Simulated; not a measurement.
F on the 1x1 (001) (indexed on the two-atom tetragonal cell) surface of TiAl (cut with top plane Ti), one in a 1x1 cell, energies for each (8.0 Å²). Energies are against ½ F2(g), without zero-point or thermal terms; each row is named by its start.

Computed with PBE (plane waves to 420 eV, PAW).

Question: Which site binds most strongly?
A) hollow Ti-Ti-Ti-Ti over Al at depth 1.9 Å
B) bridge Ti-Ti (span 2.8 Å)
C) top Ti

Answer: B, bridge Ti-Ti (span 2.8 Å). Adsorption energies: bridge Ti-Ti (span 2.8 Å) -5.02 eV; hollow Ti-Ti-Ti-Ti over Al at depth 1.9 Å -4.83 eV; top Ti -4.55 eV.
